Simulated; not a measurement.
This input is the reference run, MgS in the rock salt structure (space group Fm-3m, No. 225), computed with PBE (PAW, scalar-relativistic without spin-orbit coupling):

Input:
```yaml
crystal:
  lattice:
    - [0, 2.6148445227, 2.6148445227]
    - [2.6148445227, 0, 2.6148445227]
    - [2.6148445227, 2.6148445227, 0]
  atoms:
    - { symbol: Mg, position: [0, 0, 0] }
    - { symbol: S, position: [0.5, 0.5, 0.5] }
basis: { ecutwfc: 420, ecutrho_ratio: 4, xc_grid: 2, fft_grid_basis: typed }
kpoints: { mp_grid: { grid: [11, 11, 11] } }
hamiltonian:
  xc: pbe
  dispersion: none
  pseudopotentials: { kind: paw }
scf: { occupations: { method: fermi_dirac, width: 0.05 }, convergence: { dr2_threshold: 0.0000000002 } }
output: { forces: true, stress: true }
checkpoint: { write: state.ck, write_every: 1000 }
```

Problem. Write the input for this change: biaxial strain +1.00 %, plane normal [001], relaxed out of plane (Cartesian); in-plane vectors clamped, the third vector and the atoms free.

Solution. 
Input:
```yaml
crystal:
  lattice:
    - [3.7349280734, 0, 0]
    - [0, 3.7349280734, 0]
    - [1.8674640367, -1.8674640367, 2.6017703001]
  atoms:
    - { symbol: Mg, position: [0, 0, 0] }
    - { symbol: S, position: [0.5, 0.5, 0] }
basis: { ecutwfc: 420, ecutrho_ratio: 4, xc_grid: 2, fft_grid_basis: typed }
kpoints: { mp_grid: { grid: [11, 11, 11] } }
hamiltonian:
  xc: pbe
  dispersion: none
  pseudopotentials: { kind: paw }
scf: { occupations: { method: fermi_dirac, width: 0.05 } }
relax: { f_tol: 0.005, max_steps: 50, cell: { stress_tol: 0.01, fix: [a, b, gamma] } }
output: { forces: true, stress: true }
checkpoint: { write: state.ck, write_every: 1000 }
```
This is the input that was run; other choices of cell and start would serve too.

Stability against distortions was not tested.
